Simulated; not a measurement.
## Pressure series in Sr2ZnMoO6

Base system: Sr2ZnMoO6 (space group I4/m, No. 87; a = 5.563 Å, c = 8.020 Å).

Cell and atoms are relaxed at each pressure.

Level of theory: r2SCAN, no spin-orbit coupling, earlier PAW set.

Notes on the quantities. enthalpy: H = E + PV relative to the base's energy.

| change | smallest direct gap | enthalpy | lattice parameter a | c/a ratio |
|---|---|---|---|---|
| base | 2.76 eV | – | 10.512 bohr | 1.442 |
| pressure −2 GPa | 2.78 eV | -0.16 eV/atom | 10.565 bohr | 1.440 |
| pressure −1 GPa | 2.77 eV | -0.08 eV/atom | 10.538 bohr | 1.441 |
| pressure 3 GPa | 2.73 eV | +0.23 eV/atom | 10.438 bohr | 1.445 |
| pressure 7 GPa | 2.68 eV | +0.53 eV/atom | 10.347 bohr | 1.449 |
| pressure 15 GPa | 2.60 eV | +1.11 eV/atom | 10.193 bohr | 1.455 |
| pressure 30 GPa | 2.46 eV | +2.15 eV/atom | 9.962 bohr | 1.466 |
| pressure 50 GPa | 2.31 eV | +3.44 eV/atom | 9.724 bohr | 1.479 |
| pressure 75 GPa | 2.16 eV | +4.97 eV/atom | 9.493 bohr | 1.492 |
| pressure 100 GPa | 2.03 eV | +6.40 eV/atom | 9.308 bohr | 1.503 |

Load acts through the strain it causes; cell and atoms are relaxed under it. No phonon test of stability was made. Competing high-pressure phases were not computed.
